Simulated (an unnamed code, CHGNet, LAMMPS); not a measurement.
**CsCl-type FeAl: properties by level of theory**

Reference values: lattice constant a 2.910 Å (measured, room temperature, not corrected to a static lattice; as tabulated in Liu et al. (2023), doi:10.1107/s2414314623010659); formation enthalpy -0.260 eV/atom (measured, 298 K, copied from a table, unchecked, no zero-point or thermal correction; as tabulated in Wang et al. (2021), doi:10.1038/s41598-021-94550-5).

| level (code) | lattice parameter a (Å) | formation enthalpy (eV/atom) |
|---|---|---|
| Finnis–Sinclair EAM AlFe_mm.eam.fs (LAMMPS) | 2.851 | -0.334 |
| CHGNet 0.3.0 (CHGNet) | 2.870 | -0.434 |
| CHGNet-r²SCAN (CHGNet) | 2.846 | -0.188 |
| PBEsol (unnamed code) | 2.840 | -0.335 |
| PBE-D4 (unnamed code) | 2.843 | -0.355 |

Differences from the reference values (errors of the level alone only where the reference is corrected to a static lattice):

```tsv
level	lattice constant a (%)	formation enthalpy (eV/atom)
Finnis–Sinclair EAM AlFe_mm.eam.fs	-2.03	-0.074
CHGNet 0.3.0	-1.37	-0.174
CHGNet-r²SCAN	-2.20	+0.072
PBEsol	-2.41	-0.075
PBE-D4	-2.30	-0.095
```

Nearest: lattice constant a, not ranked (reference at room or unstated temperature); formation enthalpy, not ranked (one source). Empirical potentials aren't ranked on values they can be fitted to.

Empirical potentials (Finnis–Sinclair EAM AlFe_mm.eam.fs) are fitted to chosen data, which need not cover the solid at hand: agreement can be built in, and what lay outside the fit can be far off. Machine-learned potentials (CHGNet 0.3.0, CHGNet-r²SCAN) are trained on DFT data, which may include these solids.

Caveats: CHGNet 0.3.0 is trained on energies with Materials Project's 2020 corrections, which are fitted to measured formation enthalpies but apply to compounds with anions such as oxides, not to FeAl or its elements. The unnamed code's density-functional and Hartree–Fock values are scalar-relativistic unless marked +SOC, with PAW data made under PBE.

FeAl itself was run without spin with PBEsol and PBE-D4. Semilocal functionals commonly give ordered FeAl a ferromagnetic ground state, so these rows describe the non-magnetic state, not necessarily the lowest one at each level.

Differences are worked out from the printed values.

Static lattice: no zero-point or thermal effects.

The unnamed code is a program for electronic structure.
